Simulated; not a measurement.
Band offset of AlP/AlAs (110) on GaAs by the potential line-up, from a (110) superlattice of 7 layers of AlP and 7 of AlAs (both in the zinc blende type), in-plane lattice that of GaAs; the cell holds Al14P7As7; the substrate's cell, relaxed on its own mesh, departs from cubic by 0.1 %. Offsets are the edge of AlAs less that of AlP.

Methods: PBE (plane waves to 420 eV, PAW); HSE06 (plane waves to 420 eV, PAW). Geometries and values that name no level are of the first. No spin–orbit coupling; PBE gaps are too small against experiment. Its k-point mesh 6×4×1, Fermi–Dirac width 0.01 eV. HSE06 ran on meshes of its own (5×4×5); its edges and gaps are taken over the mesh and over extra points off it, mostly where PBE has its edges.

```tsv
quantity (eV)	AlP	AlAs
valence edge over the bulk's mean potential (HSE06)	2.061	0.603
conduction edge over the same (HSE06)	4.107	2.722
```

In the superlattice the mean electrostatic potential energy in AlAs lies +1.649 eV against that in AlP (PBE).

Task: Work out the offsets and the type of alignment.

Result: Valence: 0.603 − (2.061) + (+1.649) = +0.19 eV. Conduction: 2.722 − (4.107) + (+1.649) = +0.26 eV. The junction is type II (staggered).
